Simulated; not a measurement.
## ZnCo3C: alloy series

Start from ZnCo3C in the anti-perovskite structure (space group Pm-3m, No. 221; a = 3.684 Å; ferromagnetic; a cell from a computed database, its experimental status unchecked).

The other end (x = 1) is BeCo$_{3}$C in the anti-perovskite structure (space group Pm-3m, No. 221; ferromagnetic; a hypothetical phase, not in the database extracts checked): 9.43 Å³/atom, gap zero; this end may not be an ambient phase.

Be replaces a fraction x of Zn; each row is one arrangement (x, atoms in the cell, starting space group or random), fully relaxed.

The values are results of PBEsol/PAW, no spin-orbit coupling, not measurements.

Notes on the quantities. mixing energy: to 0.01 eV only: unlike meshes or grids; against an end that may be hypothetical.

```json
[
 {"change": "base", "mixing energy": "–", "shortest interatomic distance": "1.842 Å", "largest site moment": "0.34 μB"},
 {"change": "x(Be) = 0.5, 10 atoms, P4/mmm (arrangement A)", "mixing energy": "0.00 eV/atom", "shortest interatomic distance": "1.820 Å", "largest site moment": "0.34 μB"},
 {"change": "x(Be) = 0.5, 10 atoms, P4/mmm (arrangement B)", "mixing energy": "0.00 eV/atom", "shortest interatomic distance": "1.824 Å", "largest site moment": "0.37 μB"},
 {"change": "x(Be) = 0.5, 10 atoms, Fm-3m", "mixing energy": "+0.01 eV/atom", "shortest interatomic distance": "1.825 Å", "largest site moment": "0.34 μB"}
]
```

The magnetic state is the one reached from the starting moments; the real material's order can differ, and small cells can't hold many antiferromagnetic ones. These are small ordered cells, not random alloys; other orderings at the same x differ. Stability against distortions was not tested. Starting moments died away, wholly or in part, for Zn → Be; another magnetic solution may exist.
